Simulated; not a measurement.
**Cs2NaBiF6 (space group Fm-3m, No. 225)**

Cs2NaBiF6 is taken in the cubic space group Fm-3m (No. 225), Pearson symbol cF40. Cell: a = 9.3522 Å, b = 9.3522 Å, c = 9.3522 Å, α = 90.00°, β = 90.00°, γ = 90.00°. Cs on 8c sees 12 F at 3.307 Å (cuboctahedral). Na on 4b sees 6 F at 2.386 Å (octahedral). Bi on 4a has 6 F at 2.290 Å (octahedral). F on 24e sees 1 Bi at 2.290 Å and 1 Na at 2.386 Å and 4 Cs at 3.307 Å (octahedral). (Neighbours: up to the widest gap in distance over summed covalent radii, below 1.35, at either atom; cation-cation and far metal-metal contacts left out.)
(The calculation used a cell of 10 atoms; values per cell refer to that cell.)

Method: plane-wave PAW DFT at the PBE level (unnamed code 420 eV), no SOC. Γ-centred 6×6×6 mesh, Fermi–Dirac width 0.05 eV.

The volume per atom is 20.45 Å³. The density comes out as 4.97 g/cm³ and the band gap is 5.03 eV, indirect, W → Γ–L (50 % along). The lowest conduction-band minima above the VBM is a point along ⟨111⟩, about 0.3 Å⁻¹ from Γ 5.03 eV; a point along ⟨110⟩, about 0.2 Å⁻¹ from Γ 5.05 eV; a point along ⟨100⟩, about 0.1 Å⁻¹ from Γ 5.06 eV and the total energy is -3008.466 eV/atom (σ→0; compares only within this code and set-up).

Spin-orbit coupling, missing from the scalar runs, can matter with Bi. No phonon test of stability was made.
